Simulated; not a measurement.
An input (PBE, no spin-orbit coupling):

Input:
```yaml
crystal:
  lattice:
    - [0.005178786, 1.7857882696, 1.7857882696]
    - [1.7857882696, 0.005178786, 1.7857882696]
    - [1.7909670556, 1.7909670556, 0]
  atoms:
    - { symbol: C, position: [0, 0, 0] }
    - { symbol: C, position: [0.25, 0.25, 0.25] }
basis: { ecutwfc: 420, ecutrho_ratio: 4, xc_grid: 2, fft_grid_basis: typed }
kpoints: { mp_grid: { grid: [16, 16, 16] } }
hamiltonian:
  xc: pbe
  dispersion: none
  pseudopotentials: { kind: paw }
scf: { occupations: { method: fermi_dirac, width: 0.05 }, convergence: { dr2_threshold: 0.0000000002 } }
relax: { f_tol: 0.005, max_steps: 50 }
output: { forces: true, stress: true }
checkpoint: { write: state.ck, write_every: 1000 }
```

Problem. Which symmetry and how many k-points will the program report, and about how many plane waves at Γ?

Solution. Space group Imma (ITA 74) with 8 operations, k-points 621 of 4096, and 229 plane waves at Γ.

The cells carry an imposed strain or load. Stability against distortions was not tested. The cell was made from C in the diamond structure (space group Fd-3m, No. 227) by this change: tensor shear ε_xy = +0.29 %.
